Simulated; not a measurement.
Take Ti in the hcp (Mg type) structure (space group P6_3/mmc, No. 194; a = 2.9398 Å, c = 4.6540 Å; relaxed with 0.1 eV smearing) as the base. Axes: x lies along a and z along c of the hexagonal cell.

Method: PBE, PAW, 420 eV (no spin-orbit coupling).

Now apply this change: tensor shear ε_xz = +1.14 % (engineering shear γ = 0.0228), atoms relaxed at fixed cell.

### Question
Predict the stress tensor and what it implies for the stiffness.

### Answer
Stress of the strained cell less that of the base (GPa, compression positive):
```
    0.0     0.0    -0.9
    0.0     0.0     0.0
   -0.9     0.0     0.0
```

Then −Δσ/γ with γ = 2ε = 0.0228 gives relaxed-ion elastic constants: C55 ≈ 40 GPa.

No phonon test of stability was made. The final runs are not spin-polarised.
